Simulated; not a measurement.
BAs 21R (hccccch) (a stacking that need not occur in nature), space group R3m.

```
CELL_PARAMETERS angstrom
      3.39568     0.00000     0.00000
     -1.69784     2.94074     0.00000
      0.00000     0.00000    58.44536
ATOMIC_POSITIONS crystal
  B  0.00000 0.00000 0.00005
  As 0.00000 0.00000 0.03595
  B  0.66667 0.33333 0.04792
  As 0.66667 0.33333 0.08350
  B  0.33333 0.66667 0.09538
  As 0.33333 0.66667 0.13101
  B  0.00000 0.00000 0.14290
  As 0.00000 0.00000 0.17853
  B  0.66667 0.33333 0.19042
  As 0.66667 0.33333 0.22604
  B  0.33333 0.66667 0.23793
  As 0.33333 0.66667 0.27353
  B  0.00000 0.00000 0.28545
  As 0.00000 0.00000 0.32139
  B  0.33333 0.66667 0.33338
  As 0.33333 0.66667 0.36928
  B  0.00000 0.00000 0.38126
  As 0.00000 0.00000 0.41683
  B  0.66667 0.33333 0.42872
  As 0.66667 0.33333 0.46434
  B  0.33333 0.66667 0.47623
  As 0.33333 0.66667 0.51186
  B  0.00000 0.00000 0.52375
  As 0.00000 0.00000 0.55938
  B  0.66667 0.33333 0.57127
  As 0.66667 0.33333 0.60687
  B  0.33333 0.66667 0.61878
  As 0.33333 0.66667 0.65472
  B  0.66667 0.33333 0.66671
  As 0.66667 0.33333 0.70262
  B  0.33333 0.66667 0.71459
  As 0.33333 0.66667 0.75016
  B  0.00000 0.00000 0.76205
  As 0.00000 0.00000 0.79768
  B  0.66667 0.33333 0.80957
  As 0.66667 0.33333 0.84519
  B  0.33333 0.66667 0.85708
  As 0.33333 0.66667 0.89271
  B  0.00000 0.00000 0.90460
  As 0.00000 0.00000 0.94020
  B  0.66667 0.33333 0.95212
  As 0.66667 0.33333 0.98805
```

Level of theory: PBE (plane waves to 420 eV, PAW). Spin–orbit coupling is left out; PBE gaps are too small against experiment. Its k-point mesh 9×9×1, Fermi–Dirac width 0.01 eV.

### Question
List the levels next to the gap at Γ of this cell's own (folded) zone, from the top of the valence band (the table ends after a fixed count of bands, which can cut a degenerate set).

### Answer
```json
[
 {"band": "v4", "E − E_v (eV)": "-0.070"},
 {"band": "v3", "E − E_v (eV)": "-0.070"},
 {"band": "v2", "E − E_v (eV)": "0.000"},
 {"band": "v1", "E − E_v (eV)": "0.000"},
 {"band": "c1", "E − E_v (eV)": "2.297"},
 {"band": "c2", "E − E_v (eV)": "2.297"},
 {"band": "c3", "E − E_v (eV)": "2.298"},
 {"band": "c4", "E − E_v (eV)": "2.571"}
]
```
